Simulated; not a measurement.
Cell and atoms of liquid or glassy (it is in mid-quench) Si$_{36}$O$_{75}$H$_{6}$: The frame is taken from the quench, at a set temperature of 2320 K (mean kinetic temperature of the ramp that ends there 2571 K), run with the CHGNet potential and a short-range wall. O atoms were pushed apart under 1.9 Å during the dynamics, to hinder bonds among them. The volume is set by the preparation, not predicted. It is a model cell: composition and starting density were chosen by hand, and all elements were melted together. The stretch lasted under a few ps.

```
CELL_PARAMETERS angstrom
     12.01974     0.00000     0.00000
      0.00000    12.01974     0.00000
      0.00000     0.00000    12.01974
ATOMIC_POSITIONS crystal
  Si 0.20593 0.06836 0.45113
  Si 0.90427 0.10743 0.94872
  Si 0.54346 0.57726 0.95430
  Si 0.79618 0.93230 0.04310
  Si 0.79679 0.73539 0.57705
  Si 0.42972 0.14542 0.11002
  Si 0.03218 0.21698 0.11315
  Si 0.70196 0.40251 0.40707
  Si 0.03506 0.34207 0.69797
  Si 0.88877 0.69723 0.11913
  Si 0.87672 0.15328 0.71764
  Si 0.55662 0.05927 0.32567
  Si 0.15707 0.48403 0.86780
  Si 0.70503 0.59959 0.76261
  Si 0.42284 0.79340 0.91736
  Si 0.84779 0.48194 0.60519
  Si 0.32098 0.04172 0.67732
  Si 0.35239 0.40154 0.35253
  Si 0.10900 0.60723 0.11206
  Si 0.78690 0.96903 0.58135
  Si 0.61418 0.22160 0.51440
  Si 0.79898 0.53299 0.95548
  Si 0.11005 0.39460 0.22957
  Si 0.71925 0.67076 0.31870
  Si 0.56331 0.07795 0.70674
  Si 0.46760 0.34191 0.96369
  Si 0.79405 0.12270 0.37042
  Si 0.26062 0.81416 0.70422
  Si 0.28070 0.80086 0.13087
  Si 0.22640 0.05486 0.19353
  Si 0.24066 0.31409 0.54485
  Si 0.49095 0.80985 0.33838
  Si 0.91063 0.28827 0.28918
  Si 0.32327 0.29619 0.79578
  Si 0.56446 0.00022 0.94035
  Si 0.74006 0.27783 0.91881
  O  0.32279 0.02430 0.52813
  O  0.01604 0.17020 0.98430
  O  0.27776 0.39256 0.88231
  O  0.85210 0.85153 0.62064
  O  0.90608 0.18399 0.36000
  O  0.61942 0.29494 0.97256
  O  0.90742 0.27659 0.15291
  O  0.67506 0.95895 0.99572
  O  0.89414 0.62116 0.60267
  O  0.90441 0.99187 0.01775
  O  0.59244 0.09541 0.83610
  O  0.52427 0.70938 0.96459
  O  0.14468 0.74537 0.67968
  O  0.94477 0.41361 0.65008
  O  0.09342 0.38138 0.81304
  O  0.83846 0.40131 0.91431
  O  0.77618 0.72865 0.45167
  O  0.08220 0.02436 0.47887
  O  0.88679 0.57272 0.05137
  O  0.29323 0.35549 0.66673
  O  0.65691 0.99261 0.62032
  O  0.75301 0.20541 0.47569
  O  0.31102 0.41472 0.48055
  O  0.11302 0.12643 0.16522
  O  0.10947 0.59712 0.80647
  O  0.13083 0.32289 0.11905
  O  0.30273 0.11740 0.10313
  O  0.75935 0.25614 0.76864
  O  0.23097 0.92308 0.14478
  O  0.54287 0.21007 0.62365
  O  0.02358 0.34984 0.33062
  O  0.08750 0.52686 0.22318
  O  0.74062 0.48279 0.69856
  O  0.79905 0.62120 0.85142
  O  0.45872 0.12147 0.25375
  O  0.57612 0.54977 0.81339
  O  0.37091 0.77469 0.26071
  O  0.35382 0.79386 0.79775
  O  0.25276 0.03298 0.32092
  O  0.56201 0.92235 0.30381
  O  0.90742 0.06443 0.81131
  O  0.57365 0.35662 0.46094
  O  0.44441 0.28027 0.08606
  O  0.02162 0.71858 0.13595
  O  0.21456 0.94230 0.70207
  O  0.47033 0.46789 0.97976
  O  0.59420 0.72157 0.33513
  O  0.81168 0.42484 0.49485
  O  0.22651 0.35105 0.29114
  O  0.76803 0.31700 0.32264
  O  0.70845 0.52671 0.33728
  O  0.85675 0.05921 0.62489
  O  0.79730 0.92410 0.19265
  O  0.56981 0.10993 0.45104
  O  0.80351 0.99662 0.43578
  O  0.21277 0.20206 0.47067
  O  0.44031 0.28905 0.85222
  O  0.45333 0.31199 0.32949
  O  0.23853 0.66758 0.14080
  O  0.11147 0.52148 0.99579
  O  0.28186 0.14880 0.74661
  O  0.39955 0.52881 0.30177
  O  0.44140 0.01258 0.71609
  O  0.66727 0.54886 0.02855
  O  0.98369 0.21516 0.71435
  O  0.67423 0.11430 0.26095
  O  0.83166 0.79610 0.03395
  O  0.36678 0.80836 0.02667
  O  0.50233 0.90057 0.87999
  O  0.68587 0.70546 0.65393
  O  0.34429 0.79533 0.58790
  O  0.49101 0.07134 0.02460
  O  0.77702 0.15244 0.96477
  O  0.10789 0.32873 0.57950
  O  0.81563 0.70347 0.22649
  H  0.08071 0.68137 0.71222
  H  0.02628 0.99994 0.41848
  H  0.46946 0.52746 0.25872
  H  0.47311 0.25618 0.26145
  H  0.32512 0.80364 0.51570
  H  0.87662 0.88938 0.18784
```

All values below come from PBE, scalar-relativistic without spin-orbit coupling (plane waves to 420 eV, PAW). Sampling: the zone centre alone; Fermi-Dirac width 0.1 eV; no spin polarisation.

What static pressure (without the ions' kinetic part) does the frame have on this sampling and cutoff?

-19.8 kbar

Give the forces on the atoms.


```json
[
 {"atom": "Si1", "Fx": "3.38", "Fy": "-0.04", "Fz": "0.41"},
 {"atom": "Si2", "Fx": "-0.13", "Fy": "-1.96", "Fz": "-4.08"},
 {"atom": "Si3", "Fx": "5.52", "Fy": "-1.79", "Fz": "-2.28"},
 {"atom": "Si4", "Fx": "-2.60", "Fy": "-5.77", "Fz": "5.36"},
 {"atom": "Si5", "Fx": "2.16", "Fy": "-4.02", "Fz": "3.38"},
 {"atom": "Si6", "Fx": "0.94", "Fy": "1.96", "Fz": "3.30"},
 {"atom": "Si7", "Fx": "1.84", "Fy": "2.50", "Fz": "-2.47"},
 {"atom": "Si8", "Fx": "1.41", "Fy": "1.46", "Fz": "0.17"},
 {"atom": "Si9", "Fx": "3.49", "Fy": "-3.03", "Fz": "-0.89"},
 {"atom": "Si10", "Fx": "-0.93", "Fy": "0.50", "Fz": "-4.83"},
 {"atom": "Si11", "Fx": "-5.88", "Fy": "-0.84", "Fz": "1.81"},
 {"atom": "Si12", "Fx": "3.39", "Fy": "1.94", "Fz": "-1.20"},
 {"atom": "Si13", "Fx": "-0.82", "Fy": "1.72", "Fz": "0.36"},
 {"atom": "Si14", "Fx": "-3.81", "Fy": "-1.06", "Fz": "-4.95"},
 {"atom": "Si15", "Fx": "3.77", "Fy": "1.05", "Fz": "-6.27"},
 {"atom": "Si16", "Fx": "-2.28", "Fy": "5.40", "Fz": "2.11"},
 {"atom": "Si17", "Fx": "-4.14", "Fy": "-2.06", "Fz": "-2.85"},
 {"atom": "Si18", "Fx": "-0.50", "Fy": "0.20", "Fz": "-3.27"},
 {"atom": "Si19", "Fx": "1.19", "Fy": "-0.26", "Fz": "-0.22"},
 {"atom": "Si20", "Fx": "-2.89", "Fy": "-3.42", "Fz": "-4.19"},
 {"atom": "Si21", "Fx": "1.32", "Fy": "1.33", "Fz": "-3.37"},
 {"atom": "Si22", "Fx": "-1.39", "Fy": "-1.85", "Fz": "1.90"},
 {"atom": "Si23", "Fx": "3.19", "Fy": "-0.46", "Fz": "3.41"},
 {"atom": "Si24", "Fx": "1.69", "Fy": "-1.86", "Fz": "4.71"},
 {"atom": "Si25", "Fx": "0.47", "Fy": "-0.30", "Fz": "-3.28"},
 {"atom": "Si26", "Fx": "5.44", "Fy": "-2.40", "Fz": "5.15"},
 {"atom": "Si27", "Fx": "-6.96", "Fy": "-3.56", "Fz": "1.95"},
 {"atom": "Si28", "Fx": "-1.65", "Fy": "-1.10", "Fz": "-3.98"},
 {"atom": "Si29", "Fx": "2.50", "Fy": "-1.88", "Fz": "3.31"},
 {"atom": "Si30", "Fx": "-1.54", "Fy": "-0.95", "Fz": "-1.23"},
 {"atom": "Si31", "Fx": "-2.07", "Fy": "1.39", "Fz": "0.90"},
 {"atom": "Si32", "Fx": "-1.62", "Fy": "-0.75", "Fz": "-3.28"},
 {"atom": "Si33", "Fx": "-3.38", "Fy": "5.17", "Fz": "-0.20"},
 {"atom": "Si34", "Fx": "-4.24", "Fy": "-0.25", "Fz": "-5.87"},
 {"atom": "Si35", "Fx": "0.11", "Fy": "1.82", "Fz": "-2.74"},
 {"atom": "Si36", "Fx": "0.77", "Fy": "1.38", "Fz": "-4.15"},
 {"atom": "O37", "Fx": "-2.38", "Fy": "1.42", "Fz": "1.28"},
 {"atom": "O38", "Fx": "-0.21", "Fy": "1.38", "Fz": "0.95"},
 {"atom": "O39", "Fx": "-1.20", "Fy": "1.27", "Fz": "0.52"},
 {"atom": "O40", "Fx": "-1.45", "Fy": "0.98", "Fz": "-1.06"},
 {"atom": "O41", "Fx": "4.15", "Fy": "-4.43", "Fz": "0.23"},
 {"atom": "O42", "Fx": "-1.31", "Fy": "1.37", "Fz": "-0.76"},
 {"atom": "O43", "Fx": "2.13", "Fy": "-1.75", "Fz": "-0.08"},
 {"atom": "O44", "Fx": "1.43", "Fy": "-0.58", "Fz": "0.59"},
 {"atom": "O45", "Fx": "-2.34", "Fy": "-0.10", "Fz": "-0.37"},
 {"atom": "O46", "Fx": "3.18", "Fy": "2.23", "Fz": "-1.16"},
 {"atom": "O47", "Fx": "0.34", "Fy": "-1.24", "Fz": "0.72"},
 {"atom": "O48", "Fx": "-1.36", "Fy": "-1.03", "Fz": "-0.65"},
 {"atom": "O49", "Fx": "-1.13", "Fy": "-1.13", "Fz": "0.72"},
 {"atom": "O50", "Fx": "-1.24", "Fy": "1.50", "Fz": "0.48"},
 {"atom": "O51", "Fx": "-1.67", "Fy": "-1.87", "Fz": "-1.04"},
 {"atom": "O52", "Fx": "-2.93", "Fy": "-0.26", "Fz": "1.75"},
 {"atom": "O53", "Fx": "-1.71", "Fy": "-0.80", "Fz": "-6.19"},
 {"atom": "O54", "Fx": "-1.37", "Fy": "-0.98", "Fz": "-1.78"},
 {"atom": "O55", "Fx": "-0.06", "Fy": "1.45", "Fz": "0.91"},
 {"atom": "O56", "Fx": "1.82", "Fy": "-2.24", "Fz": "2.96"},
 {"atom": "O57", "Fx": "-1.68", "Fy": "1.03", "Fz": "2.07"},
 {"atom": "O58", "Fx": "-3.45", "Fy": "-0.02", "Fz": "2.95"},
 {"atom": "O59", "Fx": "-0.14", "Fy": "-0.93", "Fz": "-0.48"},
 {"atom": "O60", "Fx": "-0.74", "Fy": "-2.36", "Fz": "2.01"},
 {"atom": "O61", "Fx": "1.48", "Fy": "-1.48", "Fz": "0.45"},
 {"atom": "O62", "Fx": "-3.40", "Fy": "-1.26", "Fz": "-1.58"},
 {"atom": "O63", "Fx": "-0.92", "Fy": "-0.20", "Fz": "0.11"},
 {"atom": "O64", "Fx": "1.86", "Fy": "-2.36", "Fz": "0.91"},
 {"atom": "O65", "Fx": "-1.15", "Fy": "-0.13", "Fz": "-0.06"},
 {"atom": "O66", "Fx": "0.28", "Fy": "-2.75", "Fz": "4.44"},
 {"atom": "O67", "Fx": "-0.95", "Fy": "0.43", "Fz": "-1.72"},
 {"atom": "O68", "Fx": "0.02", "Fy": "0.76", "Fz": "-1.56"},
 {"atom": "O69", "Fx": "0.78", "Fy": "0.86", "Fz": "-1.24"},
 {"atom": "O70", "Fx": "0.77", "Fy": "0.63", "Fz": "1.64"},
 {"atom": "O71", "Fx": "-0.34", "Fy": "-0.48", "Fz": "-3.09"},
 {"atom": "O72", "Fx": "1.51", "Fy": "2.27", "Fz": "1.68"},
 {"atom": "O73", "Fx": "1.98", "Fy": "1.59", "Fz": "0.31"},
 {"atom": "O74", "Fx": "0.47", "Fy": "-1.70", "Fz": "2.83"},
 {"atom": "O75", "Fx": "-0.88", "Fy": "0.79", "Fz": "1.75"},
 {"atom": "O76", "Fx": "-1.43", "Fy": "0.88", "Fz": "1.07"},
 {"atom": "O77", "Fx": "-0.27", "Fy": "-0.33", "Fz": "5.10"},
 {"atom": "O78", "Fx": "5.51", "Fy": "-1.00", "Fz": "1.04"},
 {"atom": "O79", "Fx": "-0.76", "Fy": "-0.55", "Fz": "-1.01"},
 {"atom": "O80", "Fx": "1.08", "Fy": "-1.45", "Fz": "-0.56"},
 {"atom": "O81", "Fx": "2.64", "Fy": "1.94", "Fz": "0.65"},
 {"atom": "O82", "Fx": "-1.30", "Fy": "3.71", "Fz": "1.00"},
 {"atom": "O83", "Fx": "-0.49", "Fy": "-0.47", "Fz": "-0.91"},
 {"atom": "O84", "Fx": "-2.29", "Fy": "-0.64", "Fz": "-2.19"},
 {"atom": "O85", "Fx": "2.23", "Fy": "2.26", "Fz": "0.56"},
 {"atom": "O86", "Fx": "1.66", "Fy": "1.51", "Fz": "-2.73"},
 {"atom": "O87", "Fx": "-0.70", "Fy": "2.08", "Fz": "-0.30"},
 {"atom": "O88", "Fx": "3.72", "Fy": "6.24", "Fz": "2.01"},
 {"atom": "O89", "Fx": "2.03", "Fy": "0.39", "Fz": "-2.17"},
 {"atom": "O90", "Fx": "-1.83", "Fy": "-1.38", "Fz": "-1.70"},
 {"atom": "O91", "Fx": "-0.40", "Fy": "0.23", "Fz": "0.34"},
 {"atom": "O92", "Fx": "1.35", "Fy": "0.08", "Fz": "0.00"},
 {"atom": "O93", "Fx": "1.08", "Fy": "-2.87", "Fz": "-2.97"},
 {"atom": "O94", "Fx": "-1.07", "Fy": "-1.01", "Fz": "-2.61"},
 {"atom": "O95", "Fx": "-2.22", "Fy": "1.42", "Fz": "-1.61"},
 {"atom": "O96", "Fx": "0.90", "Fy": "1.28", "Fz": "2.41"},
 {"atom": "O97", "Fx": "0.29", "Fy": "3.71", "Fz": "1.53"},
 {"atom": "O98", "Fx": "-0.56", "Fy": "-1.51", "Fz": "0.58"},
 {"atom": "O99", "Fx": "3.18", "Fy": "0.27", "Fz": "-0.69"},
 {"atom": "O100", "Fx": "0.23", "Fy": "0.33", "Fz": "-2.44"},
 {"atom": "O101", "Fx": "5.06", "Fy": "4.40", "Fz": "-0.86"},
 {"atom": "O102", "Fx": "1.60", "Fy": "-0.88", "Fz": "2.96"},
 {"atom": "O103", "Fx": "0.50", "Fy": "-0.98", "Fz": "-0.04"},
 {"atom": "O104", "Fx": "-4.09", "Fy": "0.99", "Fz": "4.70"},
 {"atom": "O105", "Fx": "-0.40", "Fy": "-0.74", "Fz": "1.23"},
 {"atom": "O106", "Fx": "0.57", "Fy": "-1.81", "Fz": "2.64"},
 {"atom": "O107", "Fx": "0.92", "Fy": "-0.67", "Fz": "4.99"},
 {"atom": "O108", "Fx": "0.89", "Fy": "-1.13", "Fz": "-0.48"},
 {"atom": "O109", "Fx": "1.25", "Fy": "1.97", "Fz": "1.03"},
 {"atom": "O110", "Fx": "0.67", "Fy": "0.61", "Fz": "1.22"},
 {"atom": "O111", "Fx": "-2.39", "Fy": "-1.03", "Fz": "3.08"},
 {"atom": "H112", "Fx": "3.39", "Fy": "1.75", "Fz": "-0.20"},
 {"atom": "H113", "Fx": "1.66", "Fy": "0.68", "Fz": "1.85"},
 {"atom": "H114", "Fx": "-0.79", "Fy": "-0.42", "Fz": "0.60"},
 {"atom": "H115", "Fx": "-1.35", "Fy": "2.37", "Fz": "3.01"},
 {"atom": "H116", "Fx": "-1.73", "Fy": "0.49", "Fz": "-3.24"},
 {"atom": "H117", "Fx": "-2.27", "Fy": "1.20", "Fz": "0.99"}
]
```
(forces in eV/Å)
